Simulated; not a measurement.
InCl under a change: In → Cd

Consider InCl (space group Cmcm, No. 63; a = 4.298 Å, b = 12.362 Å, c = 4.441 Å; a cell from a computed database, its experimental status unchecked).

It is then changed as follows: every In is replaced by Cd; the structure is relaxed again.

Level of theory: r2SCAN (PAW, spin-orbit coupling left out), earlier PAW set. Settings: 7×7×9 k-points, 0.05 eV Fermi–Dirac smearing, for the changed cell.

The volume per atom drops by 5.70 Å³ (29.50 Å³ → 23.80 Å³) and the density goes up by 0.93 g/cm³, from 4.23 g/cm³ to 5.16 g/cm³. The space group remains Cmcm (No. 63) and the shortest interatomic distance drops by 0.579 bohr, from 5.322 bohr to 4.743 bohr. The band gap goes from 1.42 eV to zero.

Final structure:

```xyz
4
Lattice="2.5204 -5.3825 0.0000 2.5204 5.3825 0.0000 0.0000 0.0000 3.5090" Properties=species:S:1:pos:R:3 pbc="T T T"
Cd     2.5204     1.1179     2.6318
Cd     2.5204    -1.1179     0.8773
Cl     2.5204    -3.6277     0.8773
Cl     2.5204     3.6277     2.6318
```

Stability against distortions was not tested. As relaxed here, CdCl is a hypothetical phase, not in the database extracts checked. The final runs are not spin-polarised. CdCl changed shape or symmetry markedly on relaxing and may have left the parent's structure type. The zero gap of CdCl follows from symmetry in this cell: the electrons fill an odd number of bands, and in Cmcm the bands stick together in pairs on the zone face normal to c. A distortion that lowers the symmetry could open a gap.
